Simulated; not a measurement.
Candidates (primitive cells; geometry: cell and atoms relaxed with PBEsol):
A. GeO2 (P4_2/mnm), a = b = 4.4279 Å, c = 2.8842 Å, α = β = γ = 90.00°
B. SrF2 (Fm-3m), a = 4.071 Å, b = 4.071 Å, c = 4.071 Å, α = 60.00°, β = 60.00°, γ = 60.00°
C. BaSnO$_{3}$ (Pm-3m), a = b = c = 4.1219 Å, α = β = γ = 90.00°

Question: Rank these by electron conductivity mass (highest first), as PBEsol, rigid bands gives it.

Answer: B (0.52 mₑ), A (0.24 mₑ), C (0.169 mₑ)

Masses are for dilute carriers at 300 K, harmonic means over directions unless an axis is named. Spin-orbit coupling is left out.
